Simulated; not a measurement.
# RbBr: strain along the normal

RbBr (rock salt, Fm-3m, 43.201 Å³/atom at rest) under an equal strain ε in the (001) plane with the normal axis free, as in a coherent film. PBE in a plane-wave DFT program (PAW, default set), 420 eV, 8×8×8 Γ-centred mesh, Fermi-Dirac smearing 0.05 eV; ions are relaxed within the symmetry of each cell.

Here s stands for strain and y for normal strain.

| strain (%) | normal strain (%) |
|---|---|
| -3.00 | ? |
| -1.50 | 0.49 |
| -1.00 | 0.32 |
| -0.50 | 0.16 |
| 0.00 | 0.00 |
| 0.50 | -0.16 |
| 1.00 | -0.31 |
| 1.50 | -0.47 |

Problem. Using a straight line, estimate the missing y at s = -3.00 from the other rows, showing the fit.

Solution. Means: s 0, y 0.004. About the means, the sum of products is -2.2300 and the sum of squares of s is 7.0000; the slope is their ratio. Least squares gives y = 0.004 - 0.3186·s. Residuals (row less fit): 0.008, -0.003, -0.003, -0.004, -0.005, 0.005, 0.004; standard error 0.006 (degrees of freedom: 5). The slope, -0.32, is the elastic response of the normal axis, −2C12/C11 for this plane. At the withheld row, y = 0.004 - 0.3186 × (-3.0) = 0.960%. The calculation gives 0.99%, 0.030% above the prediction (2.1 % of the range of y with this row included). The row lies outside the fitted rows, so this is an extrapolation. The residuals are positive at both ends and negative in the middle: the response curves slightly upwards, which a straight line misses further out.

Rows are the converged runs of the series near zero and its far end; series whose fitted rows scatter by over a few per cent of the range, as at a crossing or softening among them, aren't shown in this form. Most that stay on the fit to the last digits aren't either.
